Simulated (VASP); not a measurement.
## Al3Sc: stress against strain

Al3Sc (L1_2, Pm-3m, 17.311 Å³/atom and stress up to 0.02 GPa in the relaxed cell, cube axes along x, y and z) under an equal strain ε along x and y, with z held. PBE in VASP (plane waves, PAW), 480 eV, 12×12×12 Γ-centred mesh, Methfessel-Paxton smearing 0.10 eV; ions are relaxed, or left where forces stay under 0.02 eV/Å, within the symmetry of each cell. Stress is positive for a compressed cell.

Here s stands for strain and y for stress xx.

| strain (%) | stress xx (GPa) |
|---|---|
| -3.00 | ? |
| -1.50 | 3.57 |
| -1.00 | 2.31 |
| -0.50 | 1.11 |
| 0.00 | -0.02 |
| 0.50 | -1.10 |
| 1.00 | -2.11 |
| 1.50 | -3.08 |

Q: Fit y against s with a straight line, and predict the withheld value at s = -3.00.

A: Means: s 0, y 0.097. About the means, the sum of products is -15.500 and the sum of squares of s is 7.0000; the slope is their ratio. Least squares gives y = 0.097 - 2.2143·s. Residuals (row less fit): 0.152, -0.001, -0.094, -0.117, -0.090, 0.007, 0.144; standard error 0.122 (degrees of freedom: 5). The slope gives the elastic constants C11 + C12 = about 220 GPa. At the withheld row, y = 0.097 - 2.2143 × (-3.0) = 6.740 GPa. The calculation gives 7.76 GPa, 1.020 GPa above the prediction (9.4 % of the range of y in the table). The row lies outside the fitted rows, so this is an extrapolation. From the scatter of the fitted rows alone, a prediction at this place has a standard error of 0.190 GPa, so the miss is 5.4 times that.

A polynomial of degree 2 through the 12 other runs of the series gives 7.72 there, so most of the miss is curvature that the fit leaves out. In a metal these values are sensitive to mesh and smearing; energies are taken to zero smearing, stresses follow the free energy. The runs aren't spin-polarised. Rows are the converged runs of the series near zero and its far end, less any whose ions stayed unrelaxed beside relaxed ones; series whose fitted rows scatter by over a few per cent of the range, as at a crossing or softening among them, aren't shown in this form. Most that stay on the fit to the last digits aren't either.
